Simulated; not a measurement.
Structure of amorphous Si$_{32}$O$_{32}$ (periodic cell): The frame is taken from the quench, at a set temperature of 300 K (mean kinetic temperature of the stretch 335 K), run with the CHGNet potential and a short-range wall. O atoms were pushed apart under 1.9 Å during the dynamics, to hinder bonds among them. The volume is set by the preparation, not predicted. It is a model cell: composition and starting density were chosen by hand, and all elements were melted together. Formal charges leave 64 electrons over. Levels lie close to the Fermi energy in this frame, and no moments were tried. The stretch lasted under a few ps.

```xyz
64
Lattice="10.2630 0.0000 0.0000 0.0000 10.2630 0.0000 0.0000 0.0000 10.2630" Properties=species:S:1:pos:R:3 pbc="T T T"
Si     5.9957     2.7451     0.2062
Si     5.1656     8.9432     6.2776
Si    10.0829     9.8149     3.4122
Si     6.0068     6.1360     4.7788
Si     1.8441     4.3603     1.0827
Si     0.9983     1.5088     0.5700
Si     5.6796     9.6477     9.4440
Si     5.0313     2.3809     6.8789
Si     6.5941     7.5160     9.7385
Si     9.9510     5.3860     3.0694
Si     0.7268     8.6483     5.9842
Si     7.1402     4.1345     3.4845
Si     8.4376     6.3547     7.3882
Si     2.3235     1.3591     8.9334
Si     9.2694     1.1210     5.9396
Si     4.6482     1.5075     8.9548
Si     1.8440    10.1022     2.2169
Si     8.7067     3.3099     7.6963
Si     6.2872     2.1478     2.4748
Si     4.0547     0.7498     4.2662
Si     3.5923     7.5844     8.3942
Si     3.2521     6.5092     2.9898
Si     0.9461     0.4432     6.9904
Si     1.5637     3.4661     8.3988
Si     5.8203     4.8677     0.9663
Si     3.5235     5.0250     6.5988
Si     8.9959     7.8622     1.4178
Si     9.8183     9.5963     8.3458
Si     0.4029     7.7187     9.0616
Si     2.1862     6.2509     4.9250
Si     7.6646     0.1288     8.5329
Si     8.2332     1.9806     9.7423
O      1.9646     4.5148     9.7351
O      1.7853     2.7438     1.4578
O      0.3817     4.8941     1.6417
O      9.4535     0.8976     4.2672
O     10.2592     3.5928     8.1873
O      3.8068     8.7914     7.2696
O      7.5731     7.8527     0.7648
O      3.9475     6.0561     7.7990
O      8.8294     4.2620     3.5648
O      2.9147     5.3709     1.8893
O      7.3312     7.2975     8.2815
O      0.6894     5.6722     4.3573
O      9.6621     1.9394     0.3416
O      2.6097     0.6365     3.4671
O      5.6029     7.4051     5.7830
O      4.8320     3.9488     6.7116
O      5.1140     1.3286     3.1785
O      7.0409     5.0411     1.9418
O      9.1821     9.2775     2.1505
O      8.8789     2.6893     6.1404
O      4.0122     1.6523     5.7280
O     10.2443     7.6284     0.3671
O      9.9817     6.5928     8.1270
O      5.7060     6.1960    10.1907
O      1.9419     7.6112     5.8025
O      7.9359     4.7783     7.6301
O      2.1965     4.0766     7.1433
O      2.0642     7.5500     8.9279
O      9.2088     6.8098     2.6485
O     10.0579     8.6490     4.6312
O      4.7687     6.3934     3.4996
O      4.5756     9.5271     4.8103
```

The numbers are results of PBE, scalar-relativistic without spin-orbit coupling (plane waves to 420 eV, PAW), not measurements. Sampling: the zone centre alone; Fermi-Dirac width 0.02 eV; no spin polarisation. One k-point is coarse where levels lie close to the Fermi energy, as here: forces can move by some tenths of an eV/Å on a denser mesh.

Q: What static pressure (without the ions' kinetic part) does the frame have on this sampling and cutoff?

A: 0.43 GPa

Q: Give the forces on the atoms.

A: 
```
atom     Fx     Fy     Fz
----  -----  -----  -----
Si1    0.09  -0.77   0.01
Si2    0.37   0.67  -0.42
Si3    0.08   0.43   0.30
Si4   -1.38   1.05  -0.32
Si5   -1.19   0.20   0.47
Si6    0.48  -0.09   1.84
Si7   -0.37   0.22  -0.35
Si8    0.51  -2.29  -2.16
Si9   -0.36  -0.19  -0.02
Si10  -0.89   0.22  -0.62
Si11  -1.43   0.99  -0.19
Si12   1.51   1.13  -0.89
Si13   0.18   0.77  -0.47
Si14  -0.65  -0.32  -1.27
Si15  -0.44  -0.39  -1.47
Si16  -0.06  -0.62   1.41
Si17  -0.70  -0.44   0.18
Si18   0.25   0.49   0.91
Si19   1.23   0.18  -0.44
Si20  -0.48  -0.76   1.73
Si21   0.89  -0.21  -0.39
Si22   0.11   1.61  -0.98
Si23   2.07   0.83   0.75
Si24  -0.04   0.11   3.94
Si25  -1.57   1.22  -2.42
Si26  -0.37  -1.15   1.21
Si27   2.40  -0.89   1.28
Si28  -1.20   0.59  -0.73
Si29   1.28  -0.96   0.71
Si30  -1.62  -1.24  -0.42
Si31  -0.08  -0.51  -1.26
Si32  -0.20   0.90  -0.73
O33   -0.12  -0.53  -0.45
O34    0.30   0.33  -0.66
O35    0.07   0.14   0.96
O36   -0.24  -0.73   0.14
O37   -1.30  -0.10  -0.20
O38   -0.33  -0.67  -0.24
O39   -1.48  -0.54  -1.26
O40   -0.53   1.34   0.18
O41   -0.41   0.33   0.22
O42   -0.13  -1.62  -1.09
O43    0.23  -0.53   0.77
O44    0.66  -0.18   0.21
O45    0.14  -0.12   0.16
O46    1.83   0.74   1.43
O47    0.46  -0.82  -0.23
O48   -1.03   2.03  -0.37
O49   -0.69  -0.40   0.67
O50    1.13  -0.18   2.04
O51   -0.71   1.25   0.52
O52   -0.43   0.55   0.68
O53    0.07  -0.12  -1.38
O54   -0.30  -0.26   0.43
O55   -0.93  -1.26  -0.11
O56    0.31  -0.64   0.85
O57    0.04  -0.53   0.24
O58    0.37  -0.63   0.01
O59    3.00   2.42  -3.81
O60   -0.77   0.42   0.25
O61    0.03  -0.99   0.15
O62    0.44   0.19   0.19
O63    2.35  -0.55   0.91
O64   -0.46   0.89  -0.40
```
(forces in eV/Å)
